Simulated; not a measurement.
Start from Be2C (space group Fm-3m, No. 225; a = 4.328 Å). Axes: x, y, z lie along the cube axes.

Level of theory: PBE, PAW, 420 eV (no spin-orbit coupling).

Before the change:

The smallest direct gap comes out as 4.14 eV and the band gap is 1.17 eV.

One thing is altered: the cell is compressed by 1.00 % along z with no lateral relaxation, atoms relaxed at fixed cell.

Question: Estimate the effect on the smallest direct gap and band gap.

Answer: The smallest direct gap falls by 0.14 eV (4.14 eV → 4.00 eV); the band gap shrinks by 0.14 eV (1.17 eV → 1.03 eV).

The cells carry an imposed strain or load. No phonon test of stability was made.
